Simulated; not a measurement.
Start from Ni in the hcp (Mg type) structure (space group P6_3/mmc, No. 194; ferromagnetic; relaxed with 0.1 eV smearing).

```yaml
crystal:
  lattice:
    - [2.45363, 0.00000, 0.00000]
    - [-1.22681, 2.12490, 0.00000]
    - [0.00000, 0.00000, 4.04359]
  atoms:
    - { symbol: Ni, position: [0.33333, 0.66667, 0.25000] }
    - { symbol: Ni, position: [0.66667, 0.33333, 0.75000] }
```

Cartesian axes are those of the cell as printed.

Level of theory: r2SCAN, no SOC.

Base values:

| Quantity | Result |
|---|---|
| Largest site moment | 0.79 μB |
| Shortest interatomic distance | 2.454 Å |

It is then changed as follows: the cell is stretched by 2.41 % along z with no lateral relaxation, atoms relaxed at fixed cell.

### Question
Estimate the effect on the largest site moment, stress and shortest interatomic distance.

### Answer
The largest site moment remains 0.79 μB; the stress (xx, yy, zz, yz, xz, xy; compression positive) comes out as (-2.9, -2.9, -8.1, 0.0, 0.0, 0.0) GPa; the shortest interatomic distance stays 2.454 Å.

The magnetic state is the one reached from the starting moments; the real material's order can differ, and small cells can't hold many antiferromagnetic ones. The cells carry an imposed strain or load. Stability against distortions was not tested. This is not the structure that Ni has at room temperature and ambient pressure.
